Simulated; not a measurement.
**V2AsC: pressure series**

Consider V2AsC (space group P6_3/mmc, No. 194; a cell from a computed database, its experimental status unchecked).

```cif
data_C2As2V4
_chemical_formula_sum 'V4 As2 C2'
_space_group_name_H-M_alt 'P63/mmc'
_space_group_IT_number 194
_space_group_name_Hall '-P 6c 2c'
_cell_length_a 3.06958
_cell_length_b 3.06958
_cell_length_c 11.29657
_cell_angle_alpha 90.000
_cell_angle_beta 90.000
_cell_angle_gamma 120.000
loop_
_atom_site_label
_atom_site_type_symbol
_atom_site_symmetry_multiplicity
_atom_site_Wyckoff_symbol
_atom_site_fract_x
_atom_site_fract_y
_atom_site_fract_z
_atom_site_occupancy
V1 V 4 f 0.33333 0.66667 0.09136 1
As1 As 2 d 0.66667 0.33333 0.25000 1
C1 C 2 a 0.00000 0.00000 0.00000 1
```

Cell and atoms are relaxed at each pressure.

Method: PBEsol, scalar-relativistic without spin-orbit coupling.

```csv
variant,c/a ratio,density,shortest interatomic distance
base,3.680,6.80 g/cm³,2.051 Å
pressure −2 GPa,3.678,6.74 g/cm³,2.056 Å
pressure −1 GPa,3.679,6.77 g/cm³,2.053 Å
pressure 0.3 GPa,3.680,6.81 g/cm³,2.050 Å
pressure 0.7 GPa,3.681,6.82 g/cm³,2.049 Å
pressure 1.5 GPa,3.682,6.85 g/cm³,2.047 Å
pressure 3 GPa,3.684,6.89 g/cm³,2.043 Å
pressure 5 GPa,(withheld),6.95 g/cm³,2.039 Å
pressure 7.5 GPa,3.690,7.02 g/cm³,2.033 Å
pressure 10 GPa,(withheld),7.09 g/cm³,2.027 Å
```

Q: Fill in the withheld entries from the trend.

A: 
- pressure 5 GPa, c/a ratio: 3.686
- pressure 10 GPa, c/a ratio: 3.693

Load acts through the strain it causes; cell and atoms are relaxed under it. No phonon test of stability was made. No other phases were tried under pressure. Starting moments died away, wholly or in part, for the base; another magnetic solution may exist. All final runs are without spin polarisation.
